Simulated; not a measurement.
Equilibrium volume per atom of YGe (model structure, started from the CrB type, Cmcm, No. 63, 4 atoms in the cell) at several levels of theory

No measured value is used here.

```tsv
level (code)	value (Å³/atom)
PBE	___
PBEsol	22.02
PBE-D3(BJ)	22.13
```

Task: Complete the blanks.

Result: 
- PBE, value (Å³/atom): 22.91

The program's density-functional and Hartree–Fock values are scalar-relativistic unless marked +SOC, with PAW data made under PBE.

A model structure was made by putting elements into a prototype or built by hand; it is no filed structure, need not be a known phase, and can be a saddle point held by its symmetry.
